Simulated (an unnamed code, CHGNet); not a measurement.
## How the lattice parameter a of TaSi₂ (P6₄22, No. 181) moves with the method

No measured value is used here.

```tsv
level (code)	value (Å)
CHGNet 0.3.0	4.810
LDA (unnamed code)	4.734
PBE (unnamed code)	4.807
PBEsol (unnamed code)	4.763
r²SCAN (unnamed code)	4.781
```

Density-functional levels without +SOC have no spin–orbit coupling. Cutoffs differ between the levels. The unnamed code's density-functional and Hartree–Fock values are scalar-relativistic unless marked +SOC, with PAW data made under PBE.

Machine-learned potentials (CHGNet 0.3.0) are trained on DFT data: a solid inside that data is no test of them.

The unnamed code is an electronic-structure program.
